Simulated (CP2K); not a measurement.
# Short convergence ladders for CdSe (P3m1, 4 atoms in the cell)

```
CELL_PARAMETERS angstrom
      4.28710     0.00000     0.00000
     -2.14355     3.71274     0.00000
      0.00000     0.00000     6.98897
ATOMIC_POSITIONS crystal
  Cd 0.66667 0.33333 0.50715
  Cd 0.33333 0.66667 0.00000
  Se 0.66667 0.33333 0.87600
  Se 0.33333 0.66667 0.37600
```

Base method: PBEsol, GPW, DZVP-MOLOPT-SR-GTH basis, GTH-PBE potentials (GTH_POTENTIALS) in CP2K.

Base settings: CUTOFF = 500 Ry; REL_CUTOFF = 50 Ry; SMEAR/METHOD = FERMI_DIRAC; ELECTRONIC_TEMPERATURE = 580.23 K; KPOINTS/SCHEME = MACDONALD 3 3 2 0 0 0.25; XC_FUNCTIONAL = PBE:PBESOL; Cd/BASIS_SET = DZVP-MOLOPT-SR-GTH; Cd/POTENTIAL = GTH-PBE-q12; Se/BASIS_SET = DZVP-MOLOPT-SR-GTH; Se/POTENTIAL = GTH-PBE-q6.

Core times come from one kind of shared machine, to one figure; runs under 30 s give none.

**The cutoff of the density grid**

The second cell is the first with its lattice scaled by 0.98.

The mesh stays at the base's, so the ladder's end is converged at best in this setting alone.

Only quantities that move along the ladder and can be compared are tabulated; the gap is left out on so coarse a mesh.

| CUTOFF | free energy less the last step's (meV/atom) | energy of the compressed cell less the first (meV/atom) | largest difference of a force vector from the last step's (eV/Å) |
|---|---|---|---|
| 180 Ry | 1.47 | 46.16 | 0.011 |
| 220 Ry | -0.06 | 46.49 | 0.014 |
| 280 Ry | -0.17 | 46.45 | 0.003 |
| 350 Ry | 0.01 | 46.36 | 0.003 |
| 450 Ry | 0.00 | 46.45 | 0.004 |
| 500 Ry | 0.00 | 46.44 | 0.001 |
| 1200 Ry | 0.00 | 46.44 | 0.000 |

Coarsest CUTOFF that holds the free energy within 0.5 meV/atom of the last step, with all finer ones: 220 Ry; the step before is off by 1.5 meV/atom.

Coarsest CUTOFF that holds the forces within 0.005 eV/Å of the last step, with all finer ones: 280 Ry; the step before is off by 0.014 eV/Å.

Coarsest CUTOFF that holds the energy of the compressed cell less the first within 0.2 meV/atom of the last step, with all finer ones: 220 Ry; the step before is off by 0.27 meV/atom.

The energy difference between the two cells stays within 1 meV/atom of the last step's from 180 Ry on, the total only from 220 Ry on: much of the error is common to both cells and cancels.

**The setting basis**

Level: DFT PBEsol, GPW, GTH-PBE potentials (GTH_POTENTIALS for the MOLOPT-SR-GTH sets, POTENTIAL_UZH for the MOLOPT-PBE-GTH sets), with the basis of each row.

Moved along: Cd/BASIS_SET, Se/BASIS_SET.

The second cell is the first with its lattice scaled by 0.98.

The mesh stays at the base's, so the ladder's end is converged at best in this setting alone.

The sets are ordered by size and need not be nested.

Only quantities that move along the ladder and can be compared are tabulated; the gap is left out on so coarse a mesh.

```tsv
basis (functions)	energy of the compressed cell less the first (meV/atom)	pressure (GPa)	largest difference of a force vector from the last step's (eV/Å)	core time / last (rough)
SZV-MOLOPT-SR-GTH (26)	78.10	5.27	0.115	–
DZVP-MOLOPT-SR-GTH (76)	46.44	2.56	0.015	0.5
TZVP-MOLOPT-PBE-GTH-q12; TZVP-MOLOPT-PBE-GTH-q6 (102)	43.12	2.23	0.008	0.5
TZVP-MOLOPT-SR-GTH (102)	42.73	2.21	0.008	0.7
TZV2P-MOLOPT-SR-GTH (126)	42.45	2.18	0.007	0.5
TZV2P-MOLOPT-PBE-GTH-q12; TZV2P-MOLOPT-PBE-GTH-q6 (140)	40.34	1.98	0.000	1
```

State of the pressure at the end of the ladder: still drifting one way, by 0.22 GPa over the last two steps, so the last step is no safe reference.

Coarsest basis (functions) that holds the energy of the compressed cell less the first within 1 meV/atom: not settled: the last two steps still differ by 2.1 meV/atom, over half the tolerance, so the ladder does not show it.

Two neighbours can agree and both be off: TZVP-MOLOPT-PBE-GTH-q12; TZVP-MOLOPT-PBE-GTH-q6 (102) and TZVP-MOLOPT-SR-GTH (102) differ by 0.02 GPa in the pressure, yet both lie over 0.2 GPa from the last step.

On the base run: the starting cell has typed, rounded lattice constants, without a prior relaxation at this level. Its lattice was rescaled by up to half a per cent. One atom was moved a little off its site on purpose. Values carry the incompleteness of an atom-centred basis. The potentials were made for another functional than the one used.
